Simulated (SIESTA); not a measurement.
Worked example: self-consistent single point of the (110) slab of CsPbI3 (cut from a parent of space group no. 221; 10 atoms in the cell) in SIESTA.

Method: GGA PBE, numerical atomic orbitals DZP, PseudoDojo PBE standard norm-conserving potentials (rewritten from UPF to PSML) (SIESTA).

The change in words: vacuum of 8 angstrom (first run: 14 Å). Reference geometry:
```
CELL_PARAMETERS angstrom
      6.25855     0.00000     0.00000
      0.00000     8.85093     0.00000
      0.00000     0.00000    20.63819
ATOMIC_POSITIONS crystal
  Cs 0.00000 0.66197 0.44639
  Pb 0.50000 0.16197 0.44639
  I  0.50000 0.91197 0.33918
  I  0.50000 0.41197 0.33918
  I  0.00000 0.16197 0.44639
  Cs 0.00000 0.16197 0.66082
  Pb 0.50000 0.66197 0.66082
  I  0.50000 0.41197 0.55360
  I  0.50000 0.91197 0.55360
  I  0.00000 0.66197 0.66082
```

Reference input (self-consistent single point, DFT, GGA PBE, numerical atomic orbitals DZP, PseudoDojo PBE standard norm-conserving potentials (rewritten from UPF to PSML)): XC.functional = GGA; XC.authors = PBE; potentials = PseudoDojo PBE standard; PAO.BasisSize = DZP; PAO.EnergyShift = 0.01 Ry; MeshCutoff = 300 Ry; kgrid.MonkhorstPack = 4 3 1; OccupationFunction = FD; ElectronicTemperature = 0.01 eV; MaxSCFIterations = 150; SCF.Mixer.Method = Pulay; SCF.Mixer.Weight = 0.2. This run's input differs from it in these lines:

```diff
@@ -15,3 +15,3 @@
      0.000000000    8.850926000    0.000000000
-     0.000000000    0.000000000   20.638194000
+     0.000000000    0.000000000   14.638193000
 %endblock LatticeVectors
@@ -19,12 +19,12 @@
 %block AtomicCoordinatesAndAtomicSpecies
-     0.000000000    0.661972000    0.446391000  1
-     0.500000000    0.161972000    0.446391000  2
-     0.500000000    0.911972000    0.339177000  3
-     0.500000000    0.411972000    0.339177000  3
-     0.000000000    0.161972000    0.446391000  3
-     0.000000000    0.161972000    0.660823000  1
-     0.500000000    0.661972000    0.660823000  2
-     0.500000000    0.411972000    0.553604000  3
-     0.500000000    0.911972000    0.553604000  3
-     0.000000000    0.661972000    0.660823000  3
+     0.000000000    0.661972000    0.424417000  1
+     0.500000000    0.161972000    0.424417000  2
+     0.500000000    0.911972000    0.273258000  3
+     0.500000000    0.411972000    0.273258000  3
+     0.000000000    0.161972000    0.424417000  3
+     0.000000000    0.161972000    0.726742000  1
+     0.500000000    0.661972000    0.726742000  2
+     0.500000000    0.411972000    0.575576000  3
+     0.500000000    0.911972000    0.575576000  3
+     0.000000000    0.661972000    0.726742000  3
 %endblock AtomicCoordinatesAndAtomicSpecies
```

Output (repeated stretches shortened):

```
        iscf     Eharris(eV)        E_KS(eV)     FreeEng(eV)     dDmax    Ef(eV) dHmax(eV)
   scf:    1    -7187.297228    -7180.460615    -7180.460615  0.833594 -4.117105  8.829953
   scf:    2    -7185.025434    -7183.082593    -7183.082593  0.080773 -4.016875  4.201270
   scf:    3    -7183.703087    -7183.795707    -7183.795707  0.100781 -3.675969  1.256968
   scf:    4    -7182.786372    -7183.585409    -7183.585409  0.093500 -4.025613  2.750524
   scf:    5    -7183.556974    -7183.868897    -7183.868900  0.092131 -3.653078  0.991245
   [... 5 lines left out ...]
   scf:   11    -7183.956758    -7183.956757    -7183.956757  0.000138 -3.622510  0.000841
   scf:   12    -7183.956757    -7183.956757    -7183.956757  0.000018 -3.622311  0.000398
   scf:   13    -7183.956757    -7183.956757    -7183.956757  0.000018 -3.622161  0.000148
   scf:   14    -7183.956757    -7183.956757    -7183.956757  0.000007 -3.622142  0.000110
SCF Convergence by DM+H criterion
max |DM_out - DM_in|         :     0.0000068586
max |H_out - H_in|      (eV) :     0.0001100358
SCF cycle converged after 14 iterations

Using DM_out to compute the final energy and forces

siesta: E_KS(eV) =            -7183.9568

siesta: E_KS - E_eggbox =     -7183.9568

siesta: Atomic forces (eV/Ang):
     1    0.000000   -0.000070   -0.400239
     2   -0.000000    0.000012   -2.083272
     3   -0.000000    0.098159    0.601640
     4    0.000000   -0.097925    0.601389
     5   -0.000000    0.000006    0.346304
     6    0.000000    0.000012   -0.509098
     7   -0.000000   -0.000083   -0.789550
     8    0.000000    0.709142    1.053847
     9   -0.000000   -0.709620    1.054281
    10   -0.000000   -0.000001    0.124686
   Tot    0.000000   -0.000368   -0.000012
   Max    2.083272
   [... lines left out ...]
siesta: FreeEng =     -7183.956757
   [... lines left out ...]
siesta:    -0.002566   -0.000000    0.000000
siesta:    -0.000000    0.002883    0.000001
siesta:     0.000000    0.000001    0.005046

siesta: Cell volume =        810.867520 Ang**3

siesta: Pressure (static):
siesta:                Solid            Molecule  Units
siesta:          -0.00001947          0.00000694  Ry/Bohr**3
siesta:          -0.00178763          0.00063723  eV/Ang**3
siesta:          -2.86409410          1.02095426  kBar
```

The run converged in 14 iterations. Against the reference run the free energy goes down by 20.2 meV/atom, the largest force goes from 2.186 to 2.083 eV/Å and the gap on the mesh goes from 0.259 to 0.445 eV.

The starting cell has typed, rounded lattice constants, without a prior relaxation at this level. The slab is cut from that crystal, and its faces are unrelaxed. Its lattice was rescaled by up to half a per cent. Spin-orbit coupling is off. Spin polarisation is off, though cut faces can carry moments; a gap of a slab can lie between surface states. The two faces of this cut differ, and no dipole correction was used. Values carry the incompleteness of an atom-centred basis. The basis of the alkali or alkaline-earth atoms may lack their empty d shell, which can raise the gap. Forces in this geometry exceed 1 eV/Å.

Cost on one core of a shared machine: roughly 80 s.
